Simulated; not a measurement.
Base system: BeSe in the zinc blende structure (space group F-43m, No. 216; a = 5.178 Å). Axes: x, y, z lie along the cube axes.

Calculations: Kohn–Sham DFT with the PBE functional, run with PAW and 420 eV plane waves, without spin-orbit coupling.

Before the change:

```
Property     Value
--------  --------
Pressure  0.01 GPa
Band gap   2.67 eV
```

The change: tensor shear ε_xy = +2.00 % (engineering shear γ = 0.0400), atoms relaxed at fixed cell.

Predict the new pressure.

The pressure (mean of the normal stresses, compression positive) rises by 0.08 GPa, from 0.01 GPa to 0.09 GPa.

Estimate the effect on the largest internal atomic displacement.

The largest internal atomic displacement amounts to 0.011 Å.

Estimate the effect on the band gap.

The band gap falls by 0.205 eV to 2.47 eV.

How does this affect the energy relative to the base?

The energy goes up by 5.7 meV/atom.

The cells carry an imposed strain or load. Whether these cells are dynamically stable was not tested.
